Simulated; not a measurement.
Solutes and vacancies in hcp Ru

Formation energies count from pure Ru and from bcc Mo; bcc Ta; bcc W; fcc Al; fcc Cu; fcc Ir; hcp Co, ferromagnetic; hcp Re; hcp Ti. The vacancy alone costs 2.78 eV. A pair binds by E_b = E_f(vacancy) + E_f(solute) − E_f(pair), positive where they attract.

The numbers are results of PBE, PAW (plane waves to 420 eV), not measurements. Neutral supercells at the host's relaxed lattice constants (Ru 48 sites, 4×4×4 shifted k-points), energies extrapolated to zero smearing, cell size and k-points not converged, no vibrational terms, no spin–orbit coupling. For hcp Ru the perfect cell wasn't shown at rest on the coarser mesh used for relaxing, though symmetry fixes its atoms; the effect on the energies wasn't measured. Among the defect cells spin was allowed for Co alone. The reference for Co is spin-polarised.

```
solute  E_f, solute on a site (eV)         moment (μB)      vacancy  E_f, pair (eV)
------  --------------------------  ------------------  -----------  --------------
Al                           -0.57  not spin-polarised  2.66 Å away            1.89
Ti                           -0.94  not spin-polarised  2.66 Å away            1.66
Co                            0.35                 0.0  2.66 Å away            3.09
Cu                            0.89  not spin-polarised  2.66 Å away            3.40
Mo                           -0.22  not spin-polarised  2.66 Å away            2.48
Ta                           -0.66  not spin-polarised  2.66 Å away            1.92
W                            -0.24  not spin-polarised  2.66 Å away            2.47
Re                           -0.27  not spin-polarised  2.66 Å away            2.51
Ir                           -0.27  not spin-polarised  2.72 Å away            2.44
```

Q: Work out the binding energies. Which solutes hold a vacancy, and which push it away?

A: Al 2.78 + (-0.57) − 1.89 = 0.32; Ti 2.78 + (-0.94) − 1.66 = 0.18; Co 2.78 + (0.35) − 3.09 = 0.04; Cu 2.78 + (0.89) − 3.40 = 0.27; Mo 2.78 + (-0.22) − 2.48 = 0.08; Ta 2.78 + (-0.66) − 1.92 = 0.20; W 2.78 + (-0.24) − 2.47 = 0.07; Re 2.78 + (-0.27) − 2.51 = 0.00; Ir 2.78 + (-0.27) − 2.44 = 0.07 (eV). Bound by over 0.05 eV: Al, Cu, Ta, Ti, Mo, Ir, W; repelled by over 0.05 eV: none.

Q: Take all 12 neighbouring sites as alike. By what factor does 1 at.% of Al raise the equilibrium number of vacancies at 673 K?

A: Sites away from solutes keep their share, 1 − 12c, and the 12c sites beside one gain exp(E_b/kT): 1 − 0.12 + 0.12 × exp(0.32/0.0580) = 31.
